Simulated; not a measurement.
Short convergence ladders for a (001) slab of HgI2 (cut from a parent of space group no. 137; 6 atoms in the cell)

```
CELL_PARAMETERS angstrom
      4.43809     0.00000     0.00000
      0.00000     4.43809     0.00000
      0.00000     0.00000    23.90472
ATOMIC_POSITIONS crystal
  Hg 0.00000 0.00000 0.36610
  Hg 0.50000 0.50000 0.63390
  I  0.50000 0.00000 0.70717
  I  0.50000 0.00000 0.43937
  I  0.00000 0.50000 0.29283
  I  0.00000 0.50000 0.56063
```

Base method: LDA (PW92), default PAW files made with PBE (plane waves).

Base settings: basis.ecutwfc = 420 eV; kpoints.mp_grid.grid = 3 3 1; hamiltonian.xc = lda; hamiltonian.pseudopotentials = {kind: paw} (the program's default PAW files); scf.occupations.method = fermi_dirac; scf.occupations.width = 0.05 eV.

The count of work is k-points × plane waves × bands × iterations; it is no time. Core times come from one kind of shared machine, to one figure; runs under 30 s give none.

**The vacuum**

The mesh stays at the base's, so the ladder's end is converged at best in this setting alone.

Only quantities that move along the ladder and can be compared are tabulated.

```csv
vacuum between outermost atoms (Å),free energy less the last step's (meV/atom),largest difference of a force vector from the last step's (eV/Å),gap on the mesh (eV),count of work / last
3.0,-29.66,0.150,1.017,0.32
4.0,-9.25,0.076,1.157,0.35
5.0,-1.90,0.020,1.259,0.37
6.0,-0.28,0.004,1.316,0.40
7.0,-0.01,0.001,1.342,0.42
8.0,0.00,0.000,1.352,0.45
10.0,0.01,0.000,1.356,0.50
12.0,0.00,0.000,1.357,0.55
14.0,0.01,0.000,1.357,0.60
17.0,0.01,0.000,1.357,0.67
20.0,0.01,0.000,1.357,0.75
25.0,0.00,0.000,1.357,0.87
30.0,0.00,0.000,1.357,1.0
```

Smallest vacuum between outermost atoms (Å) that holds the free energy within 1 meV/atom of the last step, with all finer ones: 6.0, at 0.40 of the last step's count of work; the step before is off by 1.9 meV/atom.

Smallest vacuum between outermost atoms (Å) that holds the gap on the mesh within 0.05 eV of the last step, with all finer ones: 6.0, at 0.40 of the last step's count of work; the step before is off by 0.098 eV.

Smallest vacuum between outermost atoms (Å) that holds the forces within 0.005 eV/Å of the last step, with all finer ones: 6.0, at 0.40 of the last step's count of work; the step before is off by 0.020 eV/Å.

**The k-point mesh**

Only quantities that move along the ladder and can be compared are tabulated.

```csv
kpoints.mp_grid.grid,free energy less the last step's (meV/atom),largest difference of a force vector from the last step's (eV/Å),gap on the mesh (eV),count of work / last,core time / last (rough)
2 2 1,151.88,0.196,1.322,0.062,–
3 3 1,27.58,0.034,1.357,0.062,–
4 4 1,6.19,0.007,1.368,0.14,–
5 5 1,1.69,0.002,1.372,0.14,–
6 6 1,0.52,0.000,1.373,0.25,–
8 8 1,0.06,0.000,1.374,0.39,0.3
9 9 1,0.02,0.000,1.374,0.39,0.3
10 10 1,0.01,0.000,1.374,0.56,0.4
12 12 1,0.00,0.000,1.374,0.77,0.5
14 14 1,0.00,0.000,1.374,1.0,1
```

Coarsest kpoints.mp_grid.grid that holds the free energy within 2 meV/atom of the last step, with all finer ones: 5 5 1, at 0.14 of the last step's count of work; the step before is off by 6.2 meV/atom.

Coarsest kpoints.mp_grid.grid that holds the forces within 0.01 eV/Å of the last step, with all finer ones: 4 4 1, at 0.14 of the last step's count of work; the step before is off by 0.034 eV/Å.

**The plane-wave cutoff**

The mesh stays at the base's, so the ladder's end is converged at best in this setting alone.

Only quantities that move along the ladder and can be compared are tabulated.

```tsv
basis.ecutwfc	free energy less the last step's (meV/atom)	largest difference of a force vector from the last step's (eV/Å)	gap on the mesh (eV)	count of work / last
210 eV	6248.90	0.190	1.312	0.14
250 eV	1126.83	0.118	1.344	0.16
295 eV	117.52	0.020	1.354	0.21
355 eV	4.14	0.001	1.357	0.27
420 eV	1.81	0.001	1.357	0.36
505 eV	0.34	0.000	1.357	0.47
630 eV	0.08	0.000	1.357	0.64
840 eV	0.00	0.000	1.357	1.0
```

Coarsest basis.ecutwfc that holds the forces within 0.005 eV/Å of the last step, with all finer ones: 355 eV, at 0.27 of the last step's count of work; the step before is off by 0.020 eV/Å.

Coarsest basis.ecutwfc that holds the free energy within 2 meV/atom of the last step, with all finer ones: 420 eV, at 0.36 of the last step's count of work; the step before is off by 4.1 meV/atom.

Coarsest basis.ecutwfc that holds the gap on the mesh within 0.01 eV of the last step, with all finer ones: 295 eV, at 0.21 of the last step's count of work; the step before is off by 0.013 eV.

On the base run: the starting cell comes from a database of computed structures (which also holds hypothetical and non-ambient phases and stackings), without a prior relaxation at this level. The slab is cut from that crystal, and its faces are unrelaxed. Its lattice was rescaled by up to half a per cent. Spin-orbit coupling is off. Spin polarisation is off, though cut faces can carry moments; a gap of a slab can lie between surface states.

Keys are those of the program.
